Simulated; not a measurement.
Lattice thermal conductivity (direction average) of BAs in the zinc blende structure from the linearised phonon Boltzmann equation (three-phonon plus isotope scattering), DFT at the r2SCAN level; third-order constants from a 54-atom supercell out to 4.4 Å, harmonic mesh 6×6×6, k mesh 12×12×12, scattering mesh 19×19×19. Dynamical quadrupoles are not included, which affects long acoustic waves in this non-centrosymmetric crystal.

```
T (K)  κ (W/m/K)
-----  ---------
200         3880
250         3470
300         3120
400         2590
500            ?
600         1920
800         1530
1000        1270
```

Fit a power law y = A x^b to κ (y) against T (x) over the rows shown, predict the withheld row, and say how far to trust it.

With u = ln x and v = ln y, the means are 6.072 and 7.766, Σ(u−ū)(v−v̄) = -1.558 and Σ(u−ū)² = 2.223, so the slope is -0.701 and the intercept 12.02. The largest residual of the fit is 180. At x = 500 it predicts 2130; the computed value is 2210, so the interpolation misses by -75.7 (-3.4 %). The form of the fit is imposed, not derived, and one withheld row is a single test of it.

The result is for a perfect infinite crystal and omits four-phonon processes. In BAs these are unusually important, because its three-phonon scattering is so weak: the real conductivity is far lower than in this table and falls faster with temperature, so neither the values nor the fitted exponent describe the real material. Convergence with the scattering mesh and the third-order cutoff was not tested here either.

Whether this phase is the stable one at each condition was not tested.
